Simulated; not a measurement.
**Hf, response to strain**

Start from Hf in the hcp (Mg type) structure (space group P6_3/mmc, No. 194; a = 3.1581 Å, c = 5.0045 Å; relaxed with 0.1 eV smearing). Axes: x lies along a and z along c of the hexagonal cell.

Strains are applied to the cell and any free atomic positions relax.

Method: PBEsol (PAW, without spin-orbit coupling).

Candidates:
(a) uniaxial strain ε_xx = +2.00 %
(b) uniaxial strain ε_xx = −2.50 %
(c) uniaxial strain ε_xx = +1.00 %
(d) uniaxial strain ε_xx = −3.00 %

Notes on the quantities. energy relative to the base: free energy F.

Question: Order them by energy relative to the base, lowest first.

Answer: (c) uniaxial strain ε_xx = +1.00 % (+1.2 meV/atom), (a) uniaxial strain ε_xx = +2.00 % (+4.7 meV/atom), (b) uniaxial strain ε_xx = −2.50 % (+8.1 meV/atom), (d) uniaxial strain ε_xx = −3.00 % (+12 meV/atom)

No phonon test of stability was made. All final runs are without spin polarisation.
